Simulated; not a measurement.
For CdS (Fm-3m, No. 225, 2 atoms in the cell; start mp-370; high-pressure phase), PBE-D3(BJ) (PAW) gives:

lattice parameter a: 5.422 Å
cohesive energy: 2.81 eV/atom

Q: What does r²SCAN+rVV10 (plane waves, PAW) give for the same quantities?

A: 
- lattice constant a: 5.428 Å (goes up by 0.1 %)
- cohesive energy: 2.95 eV/atom (goes up by 0.14 eV/atom)

Changes are worked out from the printed values.

Unless a cell is named, each level is at its own relaxed cell (PBE-D3(BJ) 19.92, r²SCAN+rVV10 20.00 Å³/atom).

Caveats: the relaxation could not lower the start's symmetry, so the cell can be a saddle point above a distorted one (PBE-D3(BJ), r²SCAN+rVV10). The program's density-functional and Hartree–Fock values are scalar-relativistic unless marked +SOC, with PAW data made under PBE.

A start named mp-… is a Materials Project structure, which need not be a measured phase.
